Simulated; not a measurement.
Cell of (GaP)6/(GaAs)6 wurtzite (0001) superlattice on GaAs +2.0% (GaP and GaAs held in this type, which need not be the stable form), relaxed at this level with a, b, angles of the cell held:

```yaml
crystal:
  lattice:
    - [4.13057, 0.00000, 0.00000]
    - [-2.06529, 3.57718, 0.00000]
    - [0.00000, 0.00000, 38.71250]
  atoms:
    - { symbol: Ga, position: [0.33333, 0.66667, 0.99727] }
    - { symbol: P, position: [0.33333, 0.66667, 0.05932] }
    - { symbol: Ga, position: [0.66667, 0.33333, 0.07830] }
    - { symbol: P, position: [0.66667, 0.33333, 0.14039] }
    - { symbol: Ga, position: [0.33333, 0.66667, 0.15933] }
    - { symbol: P, position: [0.33333, 0.66667, 0.22144] }
    - { symbol: Ga, position: [0.66667, 0.33333, 0.24034] }
    - { symbol: P, position: [0.66667, 0.33333, 0.30248] }
    - { symbol: Ga, position: [0.33333, 0.66667, 0.32135] }
    - { symbol: P, position: [0.33333, 0.66667, 0.38351] }
    - { symbol: Ga, position: [0.66667, 0.33333, 0.40236] }
    - { symbol: P, position: [0.66667, 0.33333, 0.46458] }
    - { symbol: Ga, position: [0.33333, 0.66667, 0.48325] }
    - { symbol: As, position: [0.33333, 0.66667, 0.54791] }
    - { symbol: Ga, position: [0.66667, 0.33333, 0.56888] }
    - { symbol: As, position: [0.66667, 0.33333, 0.63351] }
    - { symbol: Ga, position: [0.33333, 0.66667, 0.65455] }
    - { symbol: As, position: [0.33333, 0.66667, 0.71915] }
    - { symbol: Ga, position: [0.66667, 0.33333, 0.74021] }
    - { symbol: As, position: [0.66667, 0.33333, 0.80480] }
    - { symbol: Ga, position: [0.33333, 0.66667, 0.82587] }
    - { symbol: As, position: [0.33333, 0.66667, 0.89042] }
    - { symbol: Ga, position: [0.66667, 0.33333, 0.91152] }
    - { symbol: As, position: [0.66667, 0.33333, 0.97601] }
```

Method: PBE (plane waves to 420 eV, PAW). Spin–orbit coupling is left out. Its k-point mesh 9×9×1, Fermi–Dirac width 0.01 eV.

Give the plane-averaged electrostatic potential energy of an electron along the normal (the smooth PAW potential), about its mean over the cell.


```json
[
 {"z (Å)": "0.000", "V (eV)": "-2.03"},
 {"z (Å)": "0.287", "V (eV)": "-0.11"},
 {"z (Å)": "0.717", "V (eV)": "3.24"},
 {"z (Å)": "1.004", "V (eV)": "4.68"},
 {"z (Å)": "1.290", "V (eV)": "4.56"},
 {"z (Å)": "1.577", "V (eV)": "2.64"},
 {"z (Å)": "2.007", "V (eV)": "-3.39"},
 {"z (Å)": "2.294", "V (eV)": "-6.47"},
 {"z (Å)": "2.581", "V (eV)": "-6.95"},
 {"z (Å)": "2.868", "V (eV)": "-4.64"},
 {"z (Å)": "3.298", "V (eV)": "-1.03"},
 {"z (Å)": "3.584", "V (eV)": "0.99"},
 {"z (Å)": "3.871", "V (eV)": "3.35"},
 {"z (Å)": "4.158", "V (eV)": "4.70"},
 {"z (Å)": "4.588", "V (eV)": "3.78"},
 {"z (Å)": "4.875", "V (eV)": "0.55"},
 {"z (Å)": "5.162", "V (eV)": "-3.61"},
 {"z (Å)": "5.448", "V (eV)": "-6.60"},
 {"z (Å)": "5.879", "V (eV)": "-5.90"},
 {"z (Å)": "6.165", "V (eV)": "-3.06"},
 {"z (Å)": "6.452", "V (eV)": "-0.93"},
 {"z (Å)": "6.739", "V (eV)": "1.12"},
 {"z (Å)": "7.169", "V (eV)": "4.31"},
 {"z (Å)": "7.456", "V (eV)": "4.76"},
 {"z (Å)": "7.743", "V (eV)": "3.64"},
 {"z (Å)": "8.173", "V (eV)": "-1.86"},
 {"z (Å)": "8.459", "V (eV)": "-5.52"},
 {"z (Å)": "8.746", "V (eV)": "-7.19"},
 {"z (Å)": "9.033", "V (eV)": "-5.76"},
 {"z (Å)": "9.463", "V (eV)": "-1.79"},
 {"z (Å)": "9.750", "V (eV)": "0.16"},
 {"z (Å)": "10.037", "V (eV)": "2.45"},
 {"z (Å)": "10.323", "V (eV)": "4.37"},
 {"z (Å)": "10.753", "V (eV)": "4.34"},
 {"z (Å)": "11.040", "V (eV)": "2.01"},
 {"z (Å)": "11.327", "V (eV)": "-2.13"},
 {"z (Å)": "11.614", "V (eV)": "-5.73"},
 {"z (Å)": "12.044", "V (eV)": "-6.76"},
 {"z (Å)": "12.331", "V (eV)": "-4.16"},
 {"z (Å)": "12.617", "V (eV)": "-1.68"},
 {"z (Å)": "12.904", "V (eV)": "0.27"},
 {"z (Å)": "13.334", "V (eV)": "3.69"},
 {"z (Å)": "13.621", "V (eV)": "4.73"},
 {"z (Å)": "13.908", "V (eV)": "4.25"},
 {"z (Å)": "14.195", "V (eV)": "1.76"},
 {"z (Å)": "14.625", "V (eV)": "-4.33"},
 {"z (Å)": "14.911", "V (eV)": "-6.97"},
 {"z (Å)": "15.198", "V (eV)": "-6.68"},
 {"z (Å)": "15.628", "V (eV)": "-2.66"},
 {"z (Å)": "15.915", "V (eV)": "-0.64"},
 {"z (Å)": "16.202", "V (eV)": "1.49"},
 {"z (Å)": "16.489", "V (eV)": "3.77"},
 {"z (Å)": "16.919", "V (eV)": "4.60"},
 {"z (Å)": "17.206", "V (eV)": "3.12"},
 {"z (Å)": "17.492", "V (eV)": "-0.59"},
 {"z (Å)": "17.779", "V (eV)": "-4.63"},
 {"z (Å)": "18.209", "V (eV)": "-7.30"},
 {"z (Å)": "18.496", "V (eV)": "-5.38"},
 {"z (Å)": "18.783", "V (eV)": "-2.55"},
 {"z (Å)": "19.069", "V (eV)": "-0.52"},
 {"z (Å)": "19.500", "V (eV)": "2.88"},
 {"z (Å)": "19.786", "V (eV)": "4.55"},
 {"z (Å)": "20.073", "V (eV)": "4.73"},
 {"z (Å)": "20.360", "V (eV)": "3.27"},
 {"z (Å)": "20.790", "V (eV)": "0.88"},
 {"z (Å)": "21.077", "V (eV)": "0.39"},
 {"z (Å)": "21.364", "V (eV)": "-1.55"},
 {"z (Å)": "21.650", "V (eV)": "-3.64"},
 {"z (Å)": "22.080", "V (eV)": "-2.56"},
 {"z (Å)": "22.367", "V (eV)": "-0.53"},
 {"z (Å)": "22.654", "V (eV)": "1.57"},
 {"z (Å)": "22.941", "V (eV)": "3.84"},
 {"z (Å)": "23.371", "V (eV)": "4.77"},
 {"z (Å)": "23.658", "V (eV)": "3.41"},
 {"z (Å)": "23.944", "V (eV)": "1.38"},
 {"z (Å)": "24.375", "V (eV)": "0.46"},
 {"z (Å)": "24.661", "V (eV)": "-1.39"},
 {"z (Å)": "24.948", "V (eV)": "-3.54"},
 {"z (Å)": "25.235", "V (eV)": "-3.59"},
 {"z (Å)": "25.665", "V (eV)": "-0.64"},
 {"z (Å)": "25.952", "V (eV)": "1.43"},
 {"z (Å)": "26.238", "V (eV)": "3.73"},
 {"z (Å)": "26.525", "V (eV)": "4.79"},
 {"z (Å)": "26.955", "V (eV)": "3.56"},
 {"z (Å)": "27.242", "V (eV)": "1.48"},
 {"z (Å)": "27.529", "V (eV)": "0.77"},
 {"z (Å)": "27.816", "V (eV)": "-0.13"},
 {"z (Å)": "28.246", "V (eV)": "-3.44"},
 {"z (Å)": "28.533", "V (eV)": "-3.66"},
 {"z (Å)": "28.819", "V (eV)": "-1.72"},
 {"z (Å)": "29.106", "V (eV)": "0.21"},
 {"z (Å)": "29.536", "V (eV)": "3.62"},
 {"z (Å)": "29.823", "V (eV)": "4.78"},
 {"z (Å)": "30.110", "V (eV)": "4.51"},
 {"z (Å)": "30.396", "V (eV)": "2.58"},
 {"z (Å)": "30.827", "V (eV)": "0.81"},
 {"z (Å)": "31.113", "V (eV)": "0.00"},
 {"z (Å)": "31.400", "V (eV)": "-2.27"},
 {"z (Å)": "31.830", "V (eV)": "-3.71"},
 {"z (Å)": "32.117", "V (eV)": "-1.83"},
 {"z (Å)": "32.404", "V (eV)": "0.10"},
 {"z (Å)": "32.691", "V (eV)": "2.35"},
 {"z (Å)": "33.121", "V (eV)": "4.77"},
 {"z (Å)": "33.407", "V (eV)": "4.59"},
 {"z (Å)": "33.694", "V (eV)": "2.74"},
 {"z (Å)": "33.981", "V (eV)": "1.10"},
 {"z (Å)": "34.411", "V (eV)": "0.13"},
 {"z (Å)": "34.698", "V (eV)": "-2.10"},
 {"z (Å)": "34.985", "V (eV)": "-3.81"},
 {"z (Å)": "35.271", "V (eV)": "-2.99"},
 {"z (Å)": "35.702", "V (eV)": "0.01"},
 {"z (Å)": "35.988", "V (eV)": "2.23"},
 {"z (Å)": "36.275", "V (eV)": "4.30"},
 {"z (Å)": "36.562", "V (eV)": "4.90"},
 {"z (Å)": "36.992", "V (eV)": "2.92"},
 {"z (Å)": "37.279", "V (eV)": "1.21"},
 {"z (Å)": "37.565", "V (eV)": "0.78"},
 {"z (Å)": "37.852", "V (eV)": "-0.64"},
 {"z (Å)": "38.282", "V (eV)": "-3.70"},
 {"z (Å)": "38.569", "V (eV)": "-3.06"}
]
```
